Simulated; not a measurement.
# Rh, response to strain

Base system: Rh in the fcc (Cu type) structure (space group Fm-3m, No. 225; a = 3.832 Å; relaxed with 0.1 eV smearing). Axes: x, y, z lie along the cube axes.

Strains are applied to the cell and any free atomic positions relax; under biaxial strain the out-of-plane vector relaxes too.

Calculations: PBE, no spin-orbit coupling.

Notes on the quantities. energy relative to the base: free energy F.

| biaxial strain, plane normal [001], relaxed out of plane (%) | energy relative to the base (meV/atom) |
|---|---|
| -3 | 37.4 |
| -2.5 | 25.6 |
| -2 | 16.1 |
| -1.5 | 8.9 |
| -1 | ? |
| -0.5 | 1.0 |
| 0 | 0.0 |

Q: Fit ΔE = Aε² + Bε³ (ε in %) to the rows shown and predict the withheld row.

A: Least squares on the printed values gives A = 3.77 and B = -0.13 meV/atom (largest residual 0.0 meV/atom); this predicts 3.9 meV/atom, and the run gives 3.9 meV/atom, in agreement.

Whether these cells are dynamically stable was not tested. The final runs are not spin-polarised.
